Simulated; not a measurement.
## Step by step: reaction energy

We look at the reaction energy. Reaction: Ag(BN)8 (Cm) + Ag (fcc) → 2 Ag(BN)4 (Amm2). A negative value would mean that the products are lower in energy.

Ag(BN)4 (Amm2), 18 atoms in the cell; this is a structure built by hand that this text hasn't matched to a measured one; metallic (partly filled levels) with PBE. Conventional cell: a = 11.683 Å, b = 5.012 Å, c = 8.681 Å, α = β = γ = 90.00°.

Ag(BN)8 (Cm), 17 atoms in the cell; this is a structure built by hand that this text hasn't matched to a measured one; metallic (partly filled levels) with PBE. Conventional cell: a = 8.6785 Å, b = 5.0106 Å, c = 9.2895 Å, α = 90.00°, β = 90.00°, γ = 90.00°.

Method: PAW, neutral cells at 0 K with nuclei at rest, on structures from PBE+D3(BJ). The program runs with its default PAW set. Other levels take these structures. No starting magnetic moments were set, so a lower spin-polarised state of the widely spaced silver atoms in the BN cells isn't ruled out. The lattices are those relaxed with PBE+D3(BJ), so at other levels the solids can be strained, which adds to the spread. Larger cells are relaxed on a coarser mesh till forces fall under 0.03 eV/Å, which some starts already meet. A dispersion term (D3(BJ), or D4 for r2SCAN) was computed beside these levels and is taken off wherever the name lacks it.

Total energies of the cells in eV, at zero smearing width. They compare only within one column; the weights balance every element.

| cell | atoms | weight | PBE | PBEsol |
|---|---|---|---|---|
| Ag(BN)4 (Amm2) | 18 | +1 | -19515.91953 | -19309.42477 |
| Ag(BN)8 (Cm) | 17 | −1 | -11927.48827 | -11789.69910 |
| Ag (fcc) | 1 | −1 | -7590.53832 | -7522.24758 |

PBE: (-19515.91953) − (-11927.48827) − (-7590.53832) = 2.107 eV.

PBEsol: (-19309.42477) − (-11789.69910) − (-7522.24758) = 2.522 eV.

What follows from the PBE value: Per mole of the reaction as written, 2.107 eV × 96.485 = 203.3 kJ.
